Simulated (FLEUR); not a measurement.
Several settings converged on ZrC (I4mm, 2 atoms in the cell)

```
CELL_PARAMETERS angstrom
      0.00000     2.35705     2.35705
      2.35705     0.00000     2.35705
      2.35705     2.35705     0.00000
ATOMIC_POSITIONS crystal
  Zr 0.01061 0.01061 0.98939
  C  0.50000 0.50000 0.50000
```

Base method: PBE, all-electron FLAPW (FLEUR), scalar-relativistic valence in FLEUR.

Base settings: Kmax = 4.1 1/bohr; GmaxXC = 16.4 1/bohr; xcFunctional = pbe; jspins = 1; l_soc = F; mode = hist; fermiSmearingEnergy = 0.00367493 Htr; mesh (inpgen div1-3) = 4 4 4; inpgen gamma flag = true; Gmax = 16.4 1/bohr.

**The setting Gmax**

Moved along: GmaxXC.

The mesh stays at the base's, so the ladder's end is converged at best in this setting alone.

Only quantities that move along the ladder and can be compared are tabulated.

```tsv
Gmax	free energy less the last step's (meV/atom)
9 1/bohr	3.83
10.2 1/bohr	0.42
12.3 1/bohr	-0.06
14.3 1/bohr	0.09
16.4 1/bohr	-0.02
18.4 1/bohr	0.01
20.5 1/bohr	0.00
```

Coarsest Gmax that holds the free energy within 2 meV/atom of the last step, with all finer ones: 10.2 1/bohr; the step before is off by 3.8 meV/atom.

**The density cutoff**

Moved along: GmaxXC.

The second cell is the first with its lattice scaled by 0.98.

The mesh stays at the base's, so the ladder's end is converged at best in this setting alone.

Only quantities that move along the ladder and can be compared are tabulated.

| Gmax | free energy less the last step's (meV/atom) | energy of the compressed cell less the first (meV/atom) |
|---|---|---|
| 8.2 1/bohr | 3.18 | 35.29 |
| 9.2 1/bohr | 3.95 | 35.49 |
| 10 1/bohr | 0.74 | 35.96 |
| 11.6 1/bohr | -0.72 | 35.78 |
| 13 1/bohr | 0.24 | 35.78 |
| 14.2 1/bohr | 0.12 | 35.79 |
| 16.4 1/bohr | 0.00 | 35.79 |

Coarsest Gmax that holds the free energy within 2 meV/atom of the last step, with all finer ones: 10 1/bohr; the step before is off by 4.0 meV/atom.

Coarsest Gmax that holds the energy of the compressed cell less the first within 0.2 meV/atom of the last step, with all finer ones: 10 1/bohr; the step before is off by 0.29 meV/atom.

The energy difference between the two cells stays within 1 meV/atom of the last step's from 8.2 1/bohr on, the total only from 10 1/bohr on: much of the error is common to both cells and cancels.

On the base run: the starting cell has typed, rounded lattice constants, without a prior relaxation at this level. Its lattice was rescaled by up to half a per cent. One atom was moved a little off its site on purpose. Values depend on the basis (sphere radii, cutoffs, local orbitals), which need not be converged.
